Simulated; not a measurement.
Hf interstitial in alpha quartz

All values below come from PBE, PAW (plane waves to 420 eV). Cell: 72 sites, 2×2×2; final energies on a 2×2×2 Γ-centred mesh. Site at the start: void with 6O2Si nearest. Energies of charged states are corrected for periodic images (point charge plus alignment at distant sites). Dielectric constants: PBE linear response of the host. Host gap at this level: 5.68 eV. These values are not converged in cell size to better than tenths of an eV. PBE underestimates the host's gap, which shifts levels and can delocalise carriers. Spin–orbit coupling is left out, which matters for these heavy elements. One spin state was run for each charge; triplets at +2 and 0 were not tried.

Formation energies E_f are given with the Fermi level at the valence-band maximum. Chemical conditions: O-rich (Δμ(Hf) = -10.50 eV, bounded by HfSiO4 (I4_1/amd); only phases computed here count, gases as isolated molecules at 0 K); Si-rich (Δμ(Hf) = -2.17 eV, bounded by HfSiO4 (I4_1/amd); only phases computed here count, gases as isolated molecules at 0 K). Reference phases: Hf: hcp Hf.

In at least one state atoms left their starting sites on relaxation (a large move, or an atom on the emptied site), so the name describes the start.

The name describes the start; the neighbours show where the atoms ended. At +3 the table lists only the nearest four; four more O atoms lie at 2.51 to 2.64 Å.

Charges from +3 to 0 were run; +4, the closed-shell charge of Hf, was not, and could lie lower than +3 over part of the gap.

```
charge         moment (μB)  point group  largest move off a lattice site (Å)  neighbours of the last Hf atom of the defect at the end (Å)  image correction with alignment (eV)  E_f, O-rich (eV)  E_f, Si-rich (eV)
------  ------------------  -----------  -----------------------------------  -----------------------------------------------------------  ------------------------------------  ----------------  -----------------
+3                     1.0           C2                                 0.78                               O 2.18, O 2.18, O 2.27, O 2.27                                  5.16              6.88              -1.45
+2      not spin-polarised           C1                                 1.56     O 1.91, O 1.95, O 2.35, O 2.37, O 2.38, Si 2.66, Si 2.88                                  2.52              8.38               0.05
+1                     1.0           C1                                 1.35     O 1.93, O 1.97, O 2.32, O 2.41, O 2.50, Si 2.52, Si 2.91                                  0.93             11.86               3.53
0       not spin-polarised           C1                                 1.79     O 1.91, O 1.95, O 2.36, O 2.41, O 2.52, Si 2.62, Si 2.91                                  0.00             15.70               7.37
```

Point groups are those of the whole cell at tolerances of 0.03 and 0.1 Å ("near" where only the looser one holds); none is given for unsettled states.

Transition levels above the valence-band maximum: ε(+3/+2) = 1.50 eV; ε(+2/+1) = 3.48 eV; ε(+1/0) = 3.84 eV. On the lower envelope of the bound states, inside the gap: (+3/+2) at 1.50 eV; (+2/+1) at 3.48 eV; (+1/0) at 3.84 eV.

Flagged in the runs: a doubtful potential alignment, a host whose relaxation on this sampling wasn't shown to rest, a strain field that reaches the edge of the cell.
